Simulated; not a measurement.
Si under load (space group Imma), the program with r2SCAN with spin-orbit coupling, rigid bands. Condition of this run: uniaxial stress along [110] of -5.4 GPa (compression positive) (the target of the relaxation). Band gap 0.33 eV, N_c = 2.07e19 cm⁻³ and N_v = 5.48e18 cm⁻³ at 300 K, conductivity masses along z (a = (0.05, 2.76, 2.68) Å; b = (2.76, 0.05, 2.68) Å; c = (2.82, 2.82, 0.00) Å) of 2.79 mₑ (electrons) and 0.331 mₑ (holes). Take k_BT = 0.02585 eV.

**Question.** What thermal injection velocity √(2k_BT/πm) limits a ballistic channel along z?

**Answer.** 3.22e6 cm/s for electrons and 9.35e6 cm/s for holes, a ratio of √(m_h/m_e) = 0.344, for dilute carriers.

**Question.** Find the intrinsic carrier density and the intrinsic Fermi level.

**Answer.** n_i = √(N_c N_v) exp(−E_g/2k_BT) = 1.07e19 × exp(−6.38) = 1.8e16 cm⁻³. The level lies (k_BT/2) ln(N_v/N_c) = -17 meV from mid-gap (positive towards the conduction band). Each 0.1 eV added to the gap lowers n_i by a factor of 6.9.

Rigid bands with the computed gap; masses take one relaxation time for all states. Geometry: cell and atoms relaxed with PBEsol.
